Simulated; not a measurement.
RbCl: response to strain

Consider RbCl in the rock salt structure (space group Fm-3m, No. 225).

```yaml
crystal:
  lattice:
    - [0.00000, 3.30692, 3.30692]
    - [3.30692, 0.00000, 3.30692]
    - [3.30692, 3.30692, 0.00000]
  atoms:
    - { symbol: Cl, position: [0.00000, 0.00000, 0.00000] }
    - { symbol: Rb, position: [0.50000, 0.50000, 0.50000] }
```

Cartesian axes are those of the cell as printed.

Strains are applied to the cell and any free atomic positions relax; under biaxial strain the out-of-plane vector relaxes too; under stress the whole cell relaxes.

Method: r2SCAN, PAW, cutoff 500 eV, spin-orbit coupling left out.

Notes on the quantities. pressure: mean of the normal stresses, compression positive.

```csv
case,space group,band gap,pressure
base,Fm-3m (No. 225),5.55 eV,0.01 GPa
"biaxial strain −3.15 %, plane normal [001], relaxed out of plane",I4/mmm (No. 139),5.70 eV,1.18 GPa
"biaxial strain −2.39 %, plane normal [111], relaxed out of plane",R-3m (No. 166),5.58 eV,0.36 GPa
"biaxial strain −2.12 %, plane normal [111], relaxed out of plane",R-3m (No. 166),5.58 eV,0.31 GPa
isotropic strain −5.71 %,Fm-3m (No. 225),6.18 eV,4.62 GPa
isotropic strain −0.84 %,Fm-3m (No. 225),5.63 eV,0.46 GPa
isotropic strain −0.58 %,Fm-3m (No. 225),5.61 eV,0.31 GPa
uniaxial strain ε_zz = +0.51 %,I4/mmm (No. 139),?,?
uniaxial strain ε_zz = +2.85 %,I4/mmm (No. 139),5.45 eV,?
"uniaxial stress, 2 GPa tension along z",I4/mmm (No. 139),5.23 eV,–
```

Complete the table.


- uniaxial strain ε_zz = +0.51 %, band gap: 5.53 eV
- uniaxial strain ε_zz = +0.51 %, pressure: -0.08 GPa
- uniaxial strain ε_zz = +2.85 %, pressure: -0.39 GPa

Beyond what the load breaks, stability against distortions was not tested.
